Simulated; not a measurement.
Structures of equal composition on the (111)A surface of zinc-blende InP (In plane on top): 2x2 Si adatom at H3; 2x2 Si adatom at T4. The slabs share one bottom face, and each structure is named by its start. These are constructed structures in small cells; real faces may alloy, dewet or reconstruct in larger ones, and not all known structures of the face are among them. Slabs of about 14 Å with all that they carry, Fermi-Dirac smearing of 0.025 eV. Bottom of the slabs: H caps on 3 of the 4 sites of each 2x2 cell, the fourth left bare. Relaxed from the named starts with such symmetry as they have, on meshes of like density; energies extrapolated to zero smearing; no spin-orbit coupling, no U. Spin-polarised runs, if any, are marked in brackets, and their order is one that fits the cell; the others ran without spin. Where a second, spin-polarised start was run, the lower counts.

Host crystal: zinc-blende InP, with a band gap (PBE, scalar-relativistic without spin-orbit coupling).

All values below come from r2SCAN, at the PBE geometry (plane waves to 500 eV, PAW).

Problem. Rank these by energy per 1x1 cell (lowest first), as r2SCAN, at the PBE geometry gives it.

Solution. 2x2 Si adatom at T4 (0.000 eV [spin, 0.8 μB a cell], no gap over 0.04 eV on the mesh), 2x2 Si adatom at H3 (0.011 eV [spin, 1.0 μB a cell], gap 0.27 eV on the mesh)
